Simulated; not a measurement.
## PtS2: uniaxial strain ε_zz = −1.50 %

Take PtS2 in the CdI2 type structure (space group P-3m1, No. 164; a = 3.5836 Å, c = 4.6568 Å; layered, stacked along the Cartesian z axis) as the base. Axes: x lies along a and z along c of the hexagonal cell.

One thing is altered: the cell is compressed by 1.50 % along z with no lateral relaxation, atoms relaxed at fixed cell.

The values are results of an electronic-structure code, PBE-D3(BJ), PAW, cutoff 420 eV, no spin-orbit coupling, not measurements. Settings: 15×15×10 k-points, 0.05 eV Fermi–Dirac smearing.

```json
[
 {"quantity": "volume per atom", "base": "17.26 Å³", "changed": "17.01 Å³", "shift": "-0.259 Å³"},
 {"quantity": "shortest interatomic distance", "base": "239.5 pm", "changed": "239.3 pm", "shift": "-0.14 pm"},
 {"quantity": "energy relative to the base (free energy F)", "base": "0 meV/atom", "changed": "+0.5 meV/atom", "shift": "+0.5 meV/atom"},
 {"quantity": "pressure (mean of the normal stresses, compression positive)", "base": "0.0 GPa", "changed": "0.6 GPa", "shift": "+0.6 GPa"},
 {"quantity": "band gap", "base": "zero", "changed": "zero", "shift": "–"},
 {"quantity": "largest internal atomic displacement", "base": "–", "changed": "0.015 Å", "shift": "–"},
 {"quantity": "stress (xx, yy, zz, yz, xz, xy; compression positive) (rough)", "base": "–", "changed": "(0.5, 0.5, 0.7, 0.0, 0.0, 0.0) GPa", "shift": "–"}
]
```

Spin-orbit coupling, missing from the scalar runs, can matter with Pt. Whether these cells are dynamically stable was not tested. The final runs are not spin-polarised. The relaxed c is well short of the measured one, and a zero or small gap of PtS2 can be an error of this level of theory rather than a property of the material.
